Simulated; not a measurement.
System: rutile ZnF2. Method: r²SCAN (PAW).

Numerical settings: plane-wave cutoff 500 eV, 10×4×1 k mesh (along the axes of the cell as run), gaussian smearing 0.02 eV, scalar-relativistic PAW data made under PBE.

**Question.** Give the computed surface energy of the (110) face and ionisation potential of the slab.

**Answer.** 
surface energy of the (110) face: 0.57 J/m²
ionisation potential of the slab: 8.49 eV

The slab of 24 atoms is relaxed and unreconstructed.

The computed numbers hold no vibrational or temperature effects.

It cost very roughly 27 core-minutes of CPU time.
